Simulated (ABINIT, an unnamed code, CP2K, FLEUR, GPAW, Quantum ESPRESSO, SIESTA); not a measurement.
**One structure in several programs: Sr₂CuS₂Cl₂ (I4/mmm, 7 atoms in the cell)**

Self-consistent single point.

```
CELL_PARAMETERS angstrom
     -2.27718     2.27718     7.94242
      2.27718    -2.27718     7.94242
      2.27718     2.27718    -7.94242
ATOMIC_POSITIONS crystal
  Sr 0.37490 0.37490 0.00000
  Sr 0.62510 0.62510 0.00000
  Cu 0.00000 0.00000 0.00000
  S  0.50000 0.00000 0.50000
  S  0.00000 0.50000 0.50000
  Cl 0.18999 0.18999 0.00000
  Cl 0.81001 0.81001 0.00000
```

All programs got the same cell, k-point mesh and kind of occupations (in the unnamed code's words: kpoints.mp_grid.grid = 5 5 5; scf.occupations.method = fermi_dirac; scf.occupations.width = 0.1 eV); potentials, basis and cutoffs are each program's usual ones.

```json
[
 {"code": "Quantum ESPRESSO", "model": "LDA (PZ), GBRV 1.5 ultrasoft (LDA) pseudopotentials", "pressure (GPa)": "-3.44", "largest force (eV/Å)": "0.050", "k-points": "18", "cutoff": "50 Ry"},
 {"code": "unnamed code", "model": "LDA (PW92), PAW files made with PBE", "pressure (GPa)": "-3.39", "largest force (eV/Å)": "0.045", "k-points": "18", "cutoff": "default"},
 {"code": "FLEUR", "model": "LDA (Perdew-Zunger), all-electron FLAPW (FLEUR), scalar-relativistic valence", "pressure (GPa)": "–", "largest force (eV/Å)": "0.048", "k-points": "18", "cutoff": "Kmax 4.1 1/bohr"},
 {"code": "SIESTA", "model": "LDA PW92, numerical atomic orbitals TZP, PseudoDojo LDA standard norm-conserving potentials (rewritten from UPF to PSML)", "pressure (GPa)": "-3.23", "largest force (eV/Å)": "0.212", "k-points": "63", "cutoff": "grid 400 Ry"},
 {"code": "CP2K", "model": "LDA (Pade form), GPW, DZVP-MOLOPT-SR-GTH basis, GTH-PADE potentials (GTH_POTENTIALS)", "pressure (GPa)": "-2.73", "largest force (eV/Å)": "0.088", "k-points": "63", "cutoff": "grid 600 Ry"},
 {"code": "ABINIT", "model": "LDA (PW92), PAW (JTH v2.0 LDA PAW)", "pressure (GPa)": "-3.42", "largest force (eV/Å)": "0.048", "k-points": "18", "cutoff": "30 Ha"},
 {"code": "GPAW", "model": "LDA (Perdew-Wang 92), GPAW PAW datasets LDA (gpaw-data 1.0.1)", "pressure (GPa)": "-3.11", "largest force (eV/Å)": "0.051", "k-points": "18", "cutoff": "850 eV"}
]
```

A dash marks a value that a program does not give, or that is left out as unsure.

The spread over the programs that give each value: pressure within 0.71 GPa; largest force within 0.167 eV/Å.

The starting cell comes from a database of computed structures (which also holds hypothetical and non-ambient phases and stackings), without a prior relaxation at this level. Its lattice was rescaled by a random factor within 2.5 % of one. On the unnamed code's run: Spin polarisation is off; with an odd number of electrons in the cell that forces a metal, and a magnetic state may lie lower. In the base run, with a pressure of about -3 GPa the cell is away from its equilibrium volume at this level.

Q: Why do the programs differ, and what cannot be compared?

A: Differences of this kind can come from the potentials, where these differ, and from what each basis and cutoff leave unconverged. The valence holds different numbers of electrons (Quantum ESPRESSO 65, the unnamed code 65, FLEUR 57, SIESTA 65, CP2K 57, ABINIT 65, GPAW 57). The zero of total energies and Fermi levels follows the potentials and each program's conventions, so they are not compared here. SIESTA and CP2K use small atom-centred bases, whose incompleteness enters pressures, forces and empty levels differently from a plane-wave cutoff. FLEUR treats all electrons, but the usual bases taken here (sphere radii, linearisation, local orbitals, empty states) were not tested for convergence, so the values are no reference for the others. The unnamed code's pressure is given at a fixed set of plane waves, as the other plane-wave codes print theirs. The same LDA comes in different parametrisations, which differ slightly. The programs reduce the same mesh by symmetry to different extents, which changes the work and not the result. SIESTA's largest force (0.212 eV/Å) stands well above those of the other programs (0.045 to 0.088 eV/Å).

Keys are those of the unnamed code.
